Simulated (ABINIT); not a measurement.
Short convergence ladders for NiSi2 (I4mm, 3 atoms in the cell)

```
CELL_PARAMETERS angstrom
      0.00000     2.69688     2.69688
      2.69688     0.00000     2.69688
      2.69688     2.69688     0.00000
ATOMIC_POSITIONS crystal
  Si 0.25000 0.25000 0.25000
  Si 0.75000 0.75000 0.75000
  Ni 0.00927 0.00927 0.99073
```

Base method: PBE, norm-conserving pseudopotentials (PseudoDojo nc-sr-05 PBE standard) (plane waves; ABINIT).

Base settings: pseudos = [Si.upf, Ni.upf]; ecut = 49 Ha; occopt = 7; tsmear = 0.1 eV; ngkpt = 4 4 4; nshiftk = 1; shiftk = 0 0 0; potentials = PseudoDojo nc-sr-05 PBE standard; nband = 18; kptopt = 1.

The count of work is k-points × plane waves × bands × iterations; it is no time. 

**The cutoff for other potential files**

Level: DFT, PBE, plane waves, PAW (JTH v2.0 PBE PAW).

In this ladder: pseudos = [Si.GGA_PBE-JTH.xml, Ni.GGA_PBE-JTH.xml]; potentials = JTH v2.0 PBE PAW; pawxcdev = 0. Moved along: pawecutdg.

The second cell is the first with its lattice scaled by 0.98.

The mesh stays at the base's, so the ladder's end is converged at best in this setting alone.

Only quantities that move along the ladder and can be compared are tabulated.

```csv
ecut,free energy less the last step's (meV/atom),energy of the compressed cell less the first (meV/atom),pressure (GPa),largest difference of a force vector from the last step's (eV/Å),count of work / last
14 Ha,5397.77,-96.05,-340.44,0.009,0.072
16 Ha,1721.43,11.00,-126.64,0.002,0.13
21 Ha,171.73,54.30,2.04,0.001,0.24
26 Ha,141.15,51.72,3.73,0.000,0.36
30 Ha,82.62,52.66,2.09,0.001,0.31
36 Ha,18.96,52.46,4.45,0.002,0.38
45 Ha,7.26,52.38,5.91,0.001,0.82
60 Ha,0.00,52.40,5.85,0.000,1.0
```

Coarsest ecut that holds the energy of the compressed cell less the first within 0.5 meV/atom of the last step, with all finer ones: 30 Ha, at 0.31 of the last step's count of work; the step before is off by 0.68 meV/atom.

Coarsest ecut that holds the free energy within 5 meV/atom: not settled: the last two steps still differ by 7.3 meV/atom, over half the tolerance, so the ladder does not show it.

Coarsest ecut that holds the pressure within 0.5 GPa of the last step, with all finer ones: 45 Ha; the step before is off by 1.4 GPa.

At the lowest cutoff the pressure lies 346 GPa under the last step's, the usual sign of Pulay stress in an incomplete plane-wave basis.

**The setting fft**

The mesh stays at the base's, so the ladder's end is converged at best in this setting alone.

Only quantities that move along the ladder and can be compared are tabulated.

```csv
boxcutmin,free energy less the last step's (meV/atom),pressure (GPa)
1.2,-2.00,5.95
1.5,0.01,5.66
1.8,0.00,5.66
2.5,0.00,5.66
```

Coarsest boxcutmin that holds the pressure within 0.2 GPa of the last step, with all finer ones: 1.5; the step before is off by 0.29 GPa.

Coarsest boxcutmin that holds the free energy within 0.5 meV/atom of the last step, with all finer ones: 1.5; the step before is off by 2.0 meV/atom.

On the base run: the starting cell has typed, rounded lattice constants, without a prior relaxation at this level. Its lattice was rescaled by up to half a per cent. One atom was moved a little off its site on purpose. Spin polarisation is off. In the base run, with a pressure of about 6 GPa the cell is away from its equilibrium volume at this level. Without a gap this mesh is coarse (it stands for a supercell whose shortest vector is 15 Å).
